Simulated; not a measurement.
Start of a relaxation of rock-salt TaC (1 1 1) on wurtzite AlN (0 0 1) (film strained to the substrate, started from cuts of the bulks and a machine-learned relaxation; slabs Al6N6 and C4Ta4, stacked without vacuum as a hypothetical interface, with N facing C and Ta facing Al), prepared with a machine-learned potential:

```yaml
crystal:
  lattice:
    - [3.13025, 0.00000, 0.02487]
    - [1.56513, 2.71088, -0.00197]
    - [-1.47663, -0.82484, 26.85789]
  atoms:
    - { symbol: Al, position: [0.35487, 0.28876, 0.03869] }
    - { symbol: Al, position: [0.72713, 0.68648, 0.13403] }
    - { symbol: N, position: [0.38853, 0.34560, 0.11344] }
    - { symbol: N, position: [0.75529, 0.71341, 0.20514] }
    - { symbol: Al, position: [0.42780, 0.38823, 0.22819] }
    - { symbol: Al, position: [0.78999, 0.75062, 0.32148] }
    - { symbol: N, position: [0.45101, 0.40932, 0.29851] }
    - { symbol: N, position: [0.80394, 0.77244, 0.39190] }
    - { symbol: Al, position: [0.47534, 0.44690, 0.41473] }
    - { symbol: Al, position: [0.81216, 0.81767, 0.50659] }
    - { symbol: N, position: [0.47595, 0.47607, 0.48514] }
    - { symbol: N, position: [0.74643, 0.87206, 0.57538] }
    - { symbol: C, position: [0.56985, 0.92733, 0.61559] }
    - { symbol: C, position: [0.92403, 0.30498, 0.71398] }
    - { symbol: C, position: [0.26802, 0.68109, 0.81289] }
    - { symbol: C, position: [0.61749, 0.05908, 0.91206] }
    - { symbol: Ta, position: [0.26240, 0.62221, 0.66859] }
    - { symbol: Ta, position: [0.59469, 0.98962, 0.76332] }
    - { symbol: Ta, position: [0.93956, 0.37009, 0.86219] }
    - { symbol: Ta, position: [0.29049, 0.74994, 0.95644] }
```

All values below come from PBE (plane waves to 420 eV, PAW). Spin–orbit coupling is left out; the runs are not spin-polarised. Its k-point mesh 11×11×1, Fermi–Dirac width 0.05 eV.

Held fixed: cell quantities a, b, gamma; free forces relaxed under 0.04 eV/Å.

Problem. What does it relax into, and how much energy is released?

Solution. The energy falls by 1.148 eV per cell, and the end has space group P1. It is a local minimum for this termination, with a short C–N bond across one interface; other terminations may lie lower.

```yaml
crystal:
  lattice:
    - [3.12481, 0.00076, 0.18613]
    - [1.56230, 2.71128, 0.08190]
    - [-0.09672, -0.78861, 27.62477]
  atoms:
    - { symbol: Al, position: [0.55605, 0.24707, 0.04122] }
    - { symbol: Al, position: [0.82976, 0.61094, 0.13289] }
    - { symbol: N, position: [0.51098, 0.27025, 0.11079] }
    - { symbol: N, position: [0.78461, 0.63388, 0.20180] }
    - { symbol: Al, position: [0.43656, 0.30799, 0.22413] }
    - { symbol: Al, position: [0.70994, 0.67169, 0.31538] }
    - { symbol: N, position: [0.39132, 0.33093, 0.29303] }
    - { symbol: N, position: [0.66457, 0.69463, 0.38427] }
    - { symbol: Al, position: [0.31644, 0.36875, 0.40664] }
    - { symbol: Al, position: [0.58963, 0.73232, 0.49744] }
    - { symbol: N, position: [0.27072, 0.39170, 0.47557] }
    - { symbol: N, position: [0.54298, 0.75461, 0.56456] }
    - { symbol: C, position: [0.51252, 0.76901, 0.60735] }
    - { symbol: C, position: [0.09525, 0.47589, 0.72740] }
    - { symbol: C, position: [0.36520, 0.84134, 0.82385] }
    - { symbol: C, position: [0.63656, 0.20606, 0.91809] }
    - { symbol: Ta, position: [0.45705, 0.79495, 0.68457] }
    - { symbol: Ta, position: [0.73064, 0.15830, 0.77466] }
    - { symbol: Ta, position: [0.00044, 0.52395, 0.87172] }
    - { symbol: Ta, position: [0.27374, 0.88766, 0.96294] }
```
